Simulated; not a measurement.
**Alloy series in BaTiO3**

The parent structure is BaTiO3 (space group P4mm, No. 99).

Space group P4mm (No. 99); a = 3.985 Å, b = 3.985 Å, c = 4.204 Å, α = 90.00°, β = 90.00°, γ = 90.00°

```csv
atom,site,symmetry,x,y,z
Ti,1b,4mm,0.5000,0.5000,0.4579
Ba,1a,4mm,0.0000,0.0000,0.9407
O,1b,4mm,0.5000,0.5000,0.8887
O,2c,2mm.,0.0000,0.5000,0.4094
```

The other end (x = 1) is BaCaO$_{3}$ (space group P4mm, No. 99; ferromagnetic; a hypothetical phase, not in the database extracts checked): 18.41 Å³/atom, gap zero; this end may not be an ambient phase.

Ca replaces a fraction x of Ti; each row is one arrangement (x, atoms in the cell, starting space group or random), fully relaxed.

Level of theory: PBE/PAW, no spin-orbit coupling, earlier PAW set.

Notes on the quantities. mixing energy: to 0.01 eV only: unlike meshes or grids; against an end that may be hypothetical.

```json
[
 {"case": "base", "largest site moment": "0.00 μB", "mixing energy": "–", "shortest interatomic distance": "1.811 Å"},
 {"case": "x(Ca) = 0.5, 10 atoms, P4mm (arrangement A)", "largest site moment": "0.54 μB", "mixing energy": "+0.02 eV/atom", "shortest interatomic distance": "1.878 Å"},
 {"case": "x(Ca) = 0.5, 10 atoms, P4mm (arrangement B)", "largest site moment": "0.44 μB", "mixing energy": "-0.05 eV/atom", "shortest interatomic distance": "1.808 Å"},
 {"case": "x(Ca) = 0.5, 10 atoms, Amm2", "largest site moment": "0.42 μB", "mixing energy": "-0.04 eV/atom", "shortest interatomic distance": "1.925 Å"}
]
```

Other magnetic orders, which the real material may have, were not ruled out. Each cell is one ordered arrangement of few atoms, which overstates ordering effects compared with a random alloy. Whether these cells are dynamically stable was not tested. No Hubbard U is applied, and correlation can decide whether such a compound is a metal. Spin-polarised in the final run: Ba2CaTiO6 and BaCaO3; the other runs are not.
